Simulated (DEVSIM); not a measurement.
System: TiN/Al2O3/p-Si capacitor, at 400 K.

```tsv
layer (left to right)	material	thickness (nm)	Na (cm⁻³)
1	Al2O3	6.60	-
2	Si	14000	1.8e15
```

Metal gate on the left, work function 4.7 eV. Fixed charge at the semiconductor interface 1.2e12 cm⁻² (in units of +e); no interface traps.

Constants are typed, rounded textbook-type inputs, not results; the design itself was drawn at random and stands for no fabricated device. Values at 300 K; Nc and Nv go as T^1.5, mobilities as T to minus their exponent, the gap by Varshni's rule with the affinity fixed.

```
parameter         Al2O3        Si
----------------  -----  --------
gap (eV)            6.8     1.124
affinity (eV)      1.35      4.05
permittivity          9      11.7
Nc (cm⁻³)             -   2.86e19
Nv (cm⁻³)             -    3.1e19
Varshni α (eV/K)      -  0.000473
Varshni β (K)         -       636
```

Model (solved in DEVSIM): 1D Poisson equation in equilibrium, Boltzmann statistics, complete ionisation; no quantum confinement or tunnelling. Metal contacts follow the ideal Schottky-Mott rule: no Fermi-level pinning, no interface dipoles.

The substrate doping was swept, all else fixed.

```csv
substrate doping (cm^-3),flat-band voltage (V),threshold voltage (band bending 2φF) (V),minimum of the low-frequency capacitance (μF/cm²)
9e13,-0.15,0.04,0.00989
1.8e14,-0.18,0.07,0.0115
3.6e14,-0.20,0.09,0.0143
9e14,-0.23,0.13,0.0199
1.8e15,-0.25,0.16,0.0258
3.6e15,-0.28,0.19,0.0319
```

From the first row to the last the flat-band voltage goes from -0.15 to -0.28. From the first row to the last the threshold voltage (band bending 2φF) goes from 0.04 to 0.19.
